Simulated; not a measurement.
The complex Ir vacancy + C interstitial in fcc Ir (the Ir site; off centre in the vacancy) and its isolated parts, neutral cells.

Level of theory: PBE, PAW (plane waves to 420 eV). Set-up: 32-site cell; 6×6×6 shifted k-points; no spin–orbit coupling; finite-size errors of tenths of an eV; the relaxation kept the symmetry of the starting site.

```csv
defect,charge,"E_f, elements as references (eV)"
Ir vacancy,0,1.58
C interstitial,0,2.61
Ir vacancy + C interstitial,0,3.19
```

Binding energy, the parts less the complex: 1.58 + 2.61 − (3.19) = 1.00 eV, bound.
